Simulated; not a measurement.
Consider this model of liquid or glassy (it is in mid-quench) Al28O45La2. The frame is taken from the quench, at a set temperature of 2175 K (mean kinetic temperature of the ramp that ends there 2426 K), run with the CHGNet potential and a short-range wall. O atoms were pushed apart under 1.9 Å during the dynamics, to hinder bonds among them. The volume is set by the preparation, not predicted. It is a model cell: composition and starting density were chosen by hand, and all elements were melted together. The stretch lasted under a few ps.

```yaml
crystal:
  lattice:
    - [9.45899, 0.00000, 0.00000]
    - [0.00000, 9.45899, 0.00000]
    - [0.00000, 0.00000, 9.45899]
  atoms:
    - { symbol: Al, position: [0.77031, 0.73783, 0.21841] }
    - { symbol: Al, position: [0.90437, 0.42382, 0.77057] }
    - { symbol: Al, position: [0.05086, 0.73813, 0.09889] }
    - { symbol: Al, position: [0.76860, 0.38596, 0.28291] }
    - { symbol: Al, position: [0.87073, 0.25948, 0.57557] }
    - { symbol: Al, position: [0.79518, 0.77550, 0.63630] }
    - { symbol: Al, position: [0.64513, 0.56557, 0.77107] }
    - { symbol: Al, position: [0.17428, 0.59539, 0.87676] }
    - { symbol: Al, position: [0.50852, 0.31832, 0.10760] }
    - { symbol: Al, position: [0.50608, 0.91804, 0.14358] }
    - { symbol: Al, position: [0.38057, 0.66951, 0.16324] }
    - { symbol: Al, position: [0.54119, 0.33425, 0.50971] }
    - { symbol: Al, position: [0.11725, 0.22648, 0.80893] }
    - { symbol: Al, position: [0.39193, 0.44642, 0.88438] }
    - { symbol: Al, position: [0.44332, 0.80418, 0.80738] }
    - { symbol: Al, position: [0.20683, 0.98992, 0.02929] }
    - { symbol: Al, position: [0.16369, 0.82750, 0.67332] }
    - { symbol: Al, position: [0.85909, 0.93090, 0.93734] }
    - { symbol: Al, position: [0.43293, 0.10785, 0.87220] }
    - { symbol: Al, position: [0.74704, 0.95188, 0.36686] }
    - { symbol: Al, position: [0.36912, 0.04855, 0.57874] }
    - { symbol: Al, position: [0.25470, 0.83559, 0.39746] }
    - { symbol: Al, position: [0.69837, 0.05977, 0.68336] }
    - { symbol: Al, position: [0.96254, 0.13679, 0.23794] }
    - { symbol: Al, position: [0.26925, 0.17291, 0.33172] }
    - { symbol: Al, position: [0.81010, 0.20317, 0.02263] }
    - { symbol: Al, position: [0.86785, 0.45360, 0.04511] }
    - { symbol: Al, position: [0.06126, 0.07439, 0.49905] }
    - { symbol: O, position: [0.63851, 0.75323, 0.77784] }
    - { symbol: O, position: [0.21930, 0.11470, 0.90814] }
    - { symbol: O, position: [0.32106, 0.85150, 0.16756] }
    - { symbol: O, position: [0.74468, 0.43296, 0.91031] }
    - { symbol: O, position: [0.99325, 0.52822, 0.91818] }
    - { symbol: O, position: [0.06092, 0.89634, 0.00917] }
    - { symbol: O, position: [0.94183, 0.24840, 0.88491] }
    - { symbol: O, position: [0.91221, 0.34584, 0.40850] }
    - { symbol: O, position: [0.48003, 0.27205, 0.93488] }
    - { symbol: O, position: [0.50826, 0.01046, 0.72374] }
    - { symbol: O, position: [0.59687, 0.43676, 0.38081] }
    - { symbol: O, position: [0.82670, 0.77700, 0.04871] }
    - { symbol: O, position: [0.18507, 0.61849, 0.06510] }
    - { symbol: O, position: [0.84238, 0.55398, 0.19878] }
    - { symbol: O, position: [0.39121, 0.82994, 0.61535] }
    - { symbol: O, position: [0.87653, 0.04127, 0.10692] }
    - { symbol: O, position: [0.11454, 0.89034, 0.48994] }
    - { symbol: O, position: [0.57877, 0.72699, 0.19552] }
    - { symbol: O, position: [0.11133, 0.72206, 0.31470] }
    - { symbol: O, position: [0.12810, 0.65595, 0.66552] }
    - { symbol: O, position: [0.15800, 0.10101, 0.19237] }
    - { symbol: O, position: [0.50456, 0.49660, 0.66654] }
    - { symbol: O, position: [0.66276, 0.94681, 0.53550] }
    - { symbol: O, position: [0.68413, 0.23412, 0.62036] }
    - { symbol: O, position: [0.39599, 0.22378, 0.51361] }
    - { symbol: O, position: [0.94091, 0.30844, 0.14924] }
    - { symbol: O, position: [0.90247, 0.89459, 0.75233] }
    - { symbol: O, position: [0.36141, 0.99216, 0.38949] }
    - { symbol: O, position: [0.90657, 0.10114, 0.64722] }
    - { symbol: O, position: [0.68120, 0.07602, 0.88737] }
    - { symbol: O, position: [0.39268, 0.63018, 0.84537] }
    - { symbol: O, position: [0.22471, 0.40804, 0.82345] }
    - { symbol: O, position: [0.35607, 0.66990, 0.34703] }
    - { symbol: O, position: [0.12865, 0.20886, 0.40407] }
    - { symbol: O, position: [0.80656, 0.75826, 0.40956] }
    - { symbol: O, position: [0.46503, 0.95690, 0.96518] }
    - { symbol: O, position: [0.46879, 0.53285, 0.06906] }
    - { symbol: O, position: [0.63553, 0.01189, 0.23902] }
    - { symbol: O, position: [0.91675, 0.06137, 0.38934] }
    - { symbol: O, position: [0.77291, 0.55489, 0.63425] }
    - { symbol: O, position: [0.69457, 0.31573, 0.13219] }
    - { symbol: O, position: [0.23430, 0.82543, 0.85125] }
    - { symbol: O, position: [0.18638, 0.09289, 0.66011] }
    - { symbol: O, position: [0.40005, 0.27540, 0.23316] }
    - { symbol: O, position: [0.04750, 0.32319, 0.66865] }
    - { symbol: La, position: [0.11386, 0.52768, 0.43321] }
    - { symbol: La, position: [0.54290, 0.70808, 0.46699] }
```

All values below come from PBE, scalar-relativistic without spin-orbit coupling (plane waves to 420 eV, PAW). Sampling: the zone centre alone; Fermi-Dirac width 0.1 eV; no spin polarisation.

**Question.** What static pressure (without the ions' kinetic part) does the frame have on this sampling and cutoff?

**Answer.** 3.81 GPa

**Question.** Give the DFT forces beside those of the CHGNet potential, and the mean absolute difference of the components.

**Answer.** 
| atom | Fx | Fy | Fz | Fx CHGNet | Fy CHGNet | Fz CHGNet |
|---|---|---|---|---|---|---|
| Al1 | -0.87 | -4.04 | -1.74 | -0.63 | -3.43 | -1.45 |
| Al2 | 1.28 | 1.05 | 3.35 | 1.12 | 0.82 | 2.45 |
| Al3 | -0.20 | 0.23 | 1.48 | -0.13 | 0.18 | 1.62 |
| Al4 | 0.83 | 2.17 | 2.87 | 0.72 | 1.90 | 2.61 |
| Al5 | 0.55 | 0.38 | -2.14 | 0.71 | 0.59 | -1.31 |
| Al6 | 0.82 | 0.58 | 1.74 | 0.36 | 0.56 | 1.18 |
| Al7 | -0.91 | -1.62 | 0.97 | -0.55 | -1.32 | 0.99 |
| Al8 | 0.24 | 0.56 | -2.20 | 0.01 | 0.62 | -2.08 |
| Al9 | 0.49 | 3.61 | 0.66 | 0.74 | 3.03 | 0.66 |
| Al10 | -0.08 | -0.55 | 0.70 | -0.04 | -0.48 | 0.44 |
| Al11 | -0.71 | -1.79 | -2.17 | -0.63 | -1.55 | -1.55 |
| Al12 | -0.62 | -0.45 | 4.37 | -0.58 | -0.74 | 4.06 |
| Al13 | 0.47 | 0.18 | -0.78 | 0.19 | 0.51 | -1.19 |
| Al14 | 2.05 | 0.65 | -0.08 | 1.88 | 0.79 | -0.15 |
| Al15 | -1.18 | 1.17 | -0.23 | -0.58 | 1.30 | -0.14 |
| Al16 | 1.16 | -1.25 | 3.09 | 1.12 | -0.99 | 2.95 |
| Al17 | 0.64 | 2.97 | 1.53 | 0.42 | 2.88 | 1.00 |
| Al18 | 0.71 | 0.05 | 0.76 | 0.19 | -0.03 | 0.70 |
| Al19 | 0.16 | -0.32 | -0.70 | 0.24 | -0.49 | -1.01 |
| Al20 | 1.93 | 2.54 | 2.85 | 1.91 | 1.71 | 2.28 |
| Al21 | 0.39 | -0.32 | 0.57 | 0.52 | -0.07 | 0.66 |
| Al22 | 0.78 | -0.56 | -4.22 | 1.11 | -1.25 | -4.26 |
| Al23 | 0.86 | 0.29 | 2.44 | 0.43 | 0.10 | 2.27 |
| Al24 | 5.30 | 2.04 | -2.80 | 4.43 | 2.00 | -2.34 |
| Al25 | 8.61 | -1.48 | -4.93 | 8.71 | -1.43 | -4.45 |
| Al26 | -0.31 | -2.24 | -2.52 | -0.05 | -1.80 | -2.30 |
| Al27 | 2.42 | 1.71 | -0.61 | 2.28 | 1.44 | -0.55 |
| Al28 | 0.06 | -1.44 | 5.34 | 0.10 | -1.56 | 4.73 |
| O29 | 0.27 | -0.03 | -1.12 | 0.50 | -0.21 | -1.09 |
| O30 | 3.61 | 1.66 | -0.27 | 3.42 | 1.58 | -0.19 |
| O31 | 0.78 | 1.18 | -1.18 | 0.80 | 1.37 | -1.12 |
| O32 | -1.13 | 1.60 | -3.62 | -1.06 | 1.57 | -3.39 |
| O33 | -0.88 | 0.64 | -1.20 | -1.02 | 0.73 | -0.94 |
| O34 | -3.34 | -1.63 | 0.27 | -2.87 | -1.49 | 0.19 |
| O35 | -0.96 | 0.35 | 0.64 | -0.95 | -0.13 | 0.77 |
| O36 | -2.80 | 0.85 | 1.02 | -2.49 | 0.81 | 0.93 |
| O37 | -0.97 | 1.38 | -1.33 | -1.16 | 1.49 | -1.09 |
| O38 | -2.84 | 2.93 | -0.83 | -2.62 | 2.64 | -1.03 |
| O39 | 2.93 | 0.99 | -2.22 | 3.02 | 1.17 | -2.07 |
| O40 | 1.25 | -0.16 | 0.45 | 1.36 | 0.02 | -0.04 |
| O41 | 1.31 | 0.00 | 0.68 | 1.27 | -0.18 | 0.44 |
| O42 | -0.79 | 0.61 | 1.23 | -0.83 | 0.56 | 1.31 |
| O43 | -2.66 | -0.47 | -1.45 | -2.80 | -0.47 | -1.06 |
| O44 | -1.58 | 1.36 | -1.27 | -1.43 | 1.34 | -1.48 |
| O45 | -1.13 | 1.15 | 3.53 | -0.95 | 1.35 | 3.67 |
| O46 | 0.18 | 2.54 | 0.72 | 0.36 | 2.84 | 1.01 |
| O47 | -1.98 | -0.61 | -2.36 | -2.05 | -0.52 | -2.34 |
| O48 | -1.12 | -3.30 | -0.62 | -1.01 | -3.41 | -0.61 |
| O49 | -0.10 | -1.80 | -1.85 | -0.21 | -1.66 | -1.74 |
| O50 | 0.65 | -2.23 | -1.08 | 0.11 | -1.98 | -0.85 |
| O51 | 1.62 | -1.64 | -0.38 | 1.72 | -1.57 | -0.57 |
| O52 | -0.72 | 2.78 | -1.98 | -0.70 | 2.55 | -2.08 |
| O53 | 0.35 | 0.29 | 0.05 | 0.15 | 0.05 | -0.03 |
| O54 | -0.87 | -0.31 | -0.04 | -1.03 | -0.35 | -0.11 |
| O55 | -1.37 | -3.64 | -0.04 | -1.09 | -2.89 | 0.05 |
| O56 | -0.61 | 0.29 | 1.06 | -0.64 | 0.40 | 0.95 |
| O57 | -0.12 | -0.51 | -1.55 | -0.69 | -1.13 | -1.48 |
| O58 | 4.58 | 0.32 | 0.85 | 4.49 | 0.31 | 0.99 |
| O59 | -0.46 | -0.35 | 0.70 | -0.35 | -0.53 | 0.61 |
| O60 | 0.45 | -0.34 | 1.44 | 0.77 | -0.34 | 1.60 |
| O61 | -1.01 | -1.09 | 1.87 | -0.97 | -0.93 | 2.03 |
| O62 | -5.09 | 3.60 | 3.62 | -4.89 | 3.71 | 3.51 |
| O63 | -0.81 | 1.52 | -1.20 | -0.73 | 1.50 | -0.83 |
| O64 | -0.69 | -1.99 | 2.27 | -0.96 | -2.15 | 2.27 |
| O65 | -0.60 | -4.12 | -0.42 | -0.98 | -3.98 | -1.12 |
| O66 | -0.59 | -0.75 | -0.25 | -0.94 | -0.67 | -0.43 |
| O67 | -4.62 | -2.66 | -0.70 | -4.34 | -2.57 | 0.13 |
| O68 | 2.88 | 1.14 | 0.85 | 2.62 | 1.08 | 0.83 |
| O69 | -1.49 | -1.57 | -0.44 | -1.24 | -1.46 | -0.40 |
| O70 | 0.95 | 0.55 | -1.28 | 0.68 | 0.55 | -0.87 |
| O71 | 1.33 | -1.50 | -1.36 | 1.39 | -1.77 | -1.23 |
| O72 | -2.31 | -1.68 | 1.71 | -2.15 | -1.37 | 1.57 |
| O73 | -4.26 | 3.92 | -3.04 | -3.73 | 3.49 | -2.85 |
| La74 | -0.54 | -1.13 | 0.92 | -0.52 | -0.68 | 0.98 |
| La75 | 0.44 | -2.24 | 1.62 | 0.75 | -1.97 | 1.34 |
(forces in eV/Å)
Mean absolute difference 0.212 eV/Å against an r.m.s. DFT component of 1.92 eV/Å.
